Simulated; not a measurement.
Start of a relaxation of monoclinic HfO2 with Sn, 48 sites, prepared with a machine-learned potential:

```yaml
crystal:
  lattice:
    - [10.32305, 0.00000, 0.00000]
    - [0.00000, 10.42402, 0.00000]
    - [-0.89830, 0.00000, 5.27654]
  atoms:
    - { symbol: Sn, position: [0.13247, 0.23459, 0.69566] }
    - { symbol: Hf, position: [0.13796, 0.72850, 0.70740] }
    - { symbol: Hf, position: [0.63734, 0.22798, 0.70603] }
    - { symbol: Hf, position: [0.63725, 0.73016, 0.70651] }
    - { symbol: Hf, position: [0.36368, 0.26918, 0.29296] }
    - { symbol: Hf, position: [0.36237, 0.77108, 0.29494] }
    - { symbol: Hf, position: [0.85920, 0.27231, 0.28889] }
    - { symbol: Hf, position: [0.86310, 0.77242, 0.29284] }
    - { symbol: Hf, position: [0.36406, 0.47861, 0.79243] }
    - { symbol: Hf, position: [0.36212, 0.97926, 0.79840] }
    - { symbol: Hf, position: [0.86074, 0.48051, 0.79434] }
    - { symbol: Hf, position: [0.86470, 0.97969, 0.79324] }
    - { symbol: Hf, position: [0.13930, 0.02162, 0.20889] }
    - { symbol: Hf, position: [0.13522, 0.52238, 0.20536] }
    - { symbol: Hf, position: [0.63771, 0.02048, 0.20576] }
    - { symbol: Hf, position: [0.63637, 0.52229, 0.20708] }
    - { symbol: O, position: [0.03742, 0.08643, 0.85434] }
    - { symbol: O, position: [0.03380, 0.58612, 0.84880] }
    - { symbol: O, position: [0.53466, 0.08558, 0.84875] }
    - { symbol: O, position: [0.53453, 0.58611, 0.84948] }
    - { symbol: O, position: [0.46475, 0.41429, 0.14947] }
    - { symbol: O, position: [0.46745, 0.91207, 0.15092] }
    - { symbol: O, position: [0.96509, 0.41381, 0.14806] }
    - { symbol: O, position: [0.96665, 0.91390, 0.14765] }
    - { symbol: O, position: [0.46611, 0.33600, 0.64878] }
    - { symbol: O, position: [0.46556, 0.83579, 0.65097] }
    - { symbol: O, position: [0.96129, 0.33877, 0.64557] }
    - { symbol: O, position: [0.96679, 0.83673, 0.64847] }
    - { symbol: O, position: [0.03084, 0.16289, 0.34658] }
    - { symbol: O, position: [0.03424, 0.66389, 0.34894] }
    - { symbol: O, position: [0.53563, 0.16364, 0.34948] }
    - { symbol: O, position: [0.53374, 0.66374, 0.35031] }
    - { symbol: O, position: [0.22633, 0.36604, 0.97032] }
    - { symbol: O, position: [0.22558, 0.86904, 0.97527] }
    - { symbol: O, position: [0.72436, 0.37193, 0.97298] }
    - { symbol: O, position: [0.72692, 0.87252, 0.97253] }
    - { symbol: O, position: [0.28240, 0.12045, 0.04451] }
    - { symbol: O, position: [0.27422, 0.62555, 0.02729] }
    - { symbol: O, position: [0.77456, 0.12823, 0.02527] }
    - { symbol: O, position: [0.77429, 0.62868, 0.02724] }
    - { symbol: O, position: [0.27459, 0.12417, 0.53660] }
    - { symbol: O, position: [0.27459, 0.62222, 0.52718] }
    - { symbol: O, position: [0.77522, 0.12219, 0.52615] }
    - { symbol: O, position: [0.77452, 0.62270, 0.52719] }
    - { symbol: O, position: [0.22436, 0.37915, 0.46977] }
    - { symbol: O, position: [0.22610, 0.87903, 0.47527] }
    - { symbol: O, position: [0.72391, 0.37903, 0.47255] }
    - { symbol: O, position: [0.72591, 0.87822, 0.47260] }
```

Method: PBE (plane waves to 420 eV, PAW). Scalar-relativistic, without spin–orbit coupling. Its k-point mesh 2×2×4, Fermi–Dirac width 0.01 eV.

Held fixed: nothing of the cell; free forces relaxed under 0.03 eV/Å.

**Question.** What does it relax into, and how much energy is released?

**Answer.** The energy falls by 0.079 eV, and the end has space group P1.

```yaml
crystal:
  lattice:
    - [10.33007, -0.02277, 0.02875]
    - [-0.02299, 10.40374, -0.01261]
    - [-0.88421, -0.00440, 5.29377]
  atoms:
    - { symbol: Sn, position: [0.13116, 0.23513, 0.69636] }
    - { symbol: Hf, position: [0.13839, 0.72830, 0.70910] }
    - { symbol: Hf, position: [0.63765, 0.22786, 0.70768] }
    - { symbol: Hf, position: [0.63703, 0.73029, 0.70812] }
    - { symbol: Hf, position: [0.36374, 0.26847, 0.29267] }
    - { symbol: Hf, position: [0.36232, 0.77073, 0.29355] }
    - { symbol: Hf, position: [0.85841, 0.27224, 0.28507] }
    - { symbol: Hf, position: [0.86315, 0.77221, 0.28969] }
    - { symbol: Hf, position: [0.36297, 0.47784, 0.78994] }
    - { symbol: Hf, position: [0.36126, 0.97932, 0.79842] }
    - { symbol: Hf, position: [0.85988, 0.48095, 0.79057] }
    - { symbol: Hf, position: [0.86516, 0.98029, 0.78893] }
    - { symbol: Hf, position: [0.13921, 0.02209, 0.21384] }
    - { symbol: Hf, position: [0.13600, 0.52145, 0.20706] }
    - { symbol: Hf, position: [0.63856, 0.02005, 0.20713] }
    - { symbol: Hf, position: [0.63639, 0.52200, 0.20858] }
    - { symbol: O, position: [0.03841, 0.08779, 0.85407] }
    - { symbol: O, position: [0.03250, 0.58724, 0.84952] }
    - { symbol: O, position: [0.53353, 0.08665, 0.85238] }
    - { symbol: O, position: [0.53311, 0.58701, 0.85079] }
    - { symbol: O, position: [0.46468, 0.41335, 0.14856] }
    - { symbol: O, position: [0.46972, 0.90984, 0.14913] }
    - { symbol: O, position: [0.96542, 0.41347, 0.14533] }
    - { symbol: O, position: [0.96780, 0.91343, 0.14448] }
    - { symbol: O, position: [0.46755, 0.33649, 0.64897] }
    - { symbol: O, position: [0.46704, 0.83754, 0.64967] }
    - { symbol: O, position: [0.96110, 0.33923, 0.64377] }
    - { symbol: O, position: [0.96847, 0.83790, 0.64575] }
    - { symbol: O, position: [0.03035, 0.16420, 0.34632] }
    - { symbol: O, position: [0.03353, 0.66318, 0.34936] }
    - { symbol: O, position: [0.53465, 0.16205, 0.35255] }
    - { symbol: O, position: [0.53253, 0.66268, 0.35209] }
    - { symbol: O, position: [0.22492, 0.36415, 0.97088] }
    - { symbol: O, position: [0.22540, 0.86786, 0.97950] }
    - { symbol: O, position: [0.72284, 0.37206, 0.97425] }
    - { symbol: O, position: [0.72649, 0.87261, 0.97328] }
    - { symbol: O, position: [0.28477, 0.11879, 0.05121] }
    - { symbol: O, position: [0.27503, 0.62488, 0.02499] }
    - { symbol: O, position: [0.77566, 0.12872, 0.02096] }
    - { symbol: O, position: [0.77461, 0.62926, 0.02443] }
    - { symbol: O, position: [0.27246, 0.12559, 0.54112] }
    - { symbol: O, position: [0.27514, 0.62204, 0.52522] }
    - { symbol: O, position: [0.77592, 0.12178, 0.52231] }
    - { symbol: O, position: [0.77465, 0.62266, 0.52352] }
    - { symbol: O, position: [0.22440, 0.38026, 0.47248] }
    - { symbol: O, position: [0.22647, 0.88016, 0.47885] }
    - { symbol: O, position: [0.72323, 0.37923, 0.47326] }
    - { symbol: O, position: [0.72634, 0.87867, 0.47431] }
```
